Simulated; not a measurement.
Rock-salt CeN, treated with r²SCAN (plane waves, PAW).

Input:

Input:
```yaml
crystal:
  lattice:
    - [0.0, 2.5055903186, 2.5055903186]
    - [2.5055903186, 0.0, 2.5055903186]
    - [2.5055903186, 2.5055903186, 0.0]
  atoms:
    - { symbol: Ce, position: [0.0, 0.0, 0.0], spin: 1.0 }
    - { symbol: N, position: [0.5, 0.5, 0.5], spin: 0.0 }
basis:
  ecutwfc: 560
  ecutrho_ratio: 4
  xc_grid: 3
kpoints:
  mp_grid: { grid: [20, 20, 20] }
hamiltonian:
  xc: r2scan
  dispersion: none
  pseudopotentials: { kind: paw }
scf:
  occupations: { method: fermi_dirac, width: 0.05 }
  convergence: { dr2_threshold: 0.0000000002 }
output:
  forces: true
  stress: true
  eigenvalues: true
magnetization:
  spin_polarized: true
```

**Question.** How many irreducible k-points, plane waves at Γ does the program set up, and what pressure does the run end with?

**Answer.** 256 irreducible k-points, 941 plane waves at Γ; P = 5.39 GPa, so the cell is compressed on average and its volume would grow at this level.

The run printed, among other lines:

```
Crystal: 2 atoms, lattice volume = 31.460 Å³
Basis set: ecut = 560 eV, 941 PW (Γ), exchange–correlation on 90×90×90 points (27 copies of the dense FFT grid, shifted against one another)
Bands: 19, of which v1, the nominal top of the filled ones, is band 9 counted from 1 (8 counted from 0)
Symmetry: 48 space group operations
Space group: Fm-3m (ITA 225), of the structure as read, at distance tolerance 3.2e-5 Å
k-points: 256 of 8000
Initial density: superposition of atomic densities (chi_scale 0.1, normalization cell, long waves kept (reshape's long-wave potential 0.00 eV rms))
Functional: x = r2scan, c = r2scan; τ floored in thin density (d = 2e-4 eV/Å³)
SCF 1 converged in 23 iterations: F = -6977.899213 eV  dr2 = 5.28e-11
SCF converged after 23 iterations
Magnetization: 0.5826 μB (8.7913 up, 8.2087 down)
Free energy (F): -6977.899213 eV
Internal energy: -6977.885239 eV  (E = F + TS)
E sigma→0 (E₀):  -6977.892226 eV
Fermi energy:    15.742805 eV
--- Forces (eV/Å), atoms counted from 1 ---
  atom   1  Ce    -0.00000000     0.00000000     0.00000000
  atom   2  N      0.00000000    -0.00000000     0.00000000
--- Stress (GPa, compression-positive) ---
        5.387842       0.000000       0.000000
       -0.000000       5.387842      -0.000000
        0.000000      -0.000000       5.387842
  P = ⅓ Tr σ = 5.3878 GPa (53.878 kbar)
```

The cell is one volume of an energy–volume scan, off the minimum.

The PAW data were made under PBE.

The run is spin-polarised with parallel starting moments, which need not be the measured order.

Note: the magnetic order was assumed, not searched for or taken from measurement. Note: the 4f shell is treated without U or exact exchange, so its levels and filling can be wrong. Note: moments this small hang on the smearing and the k mesh.
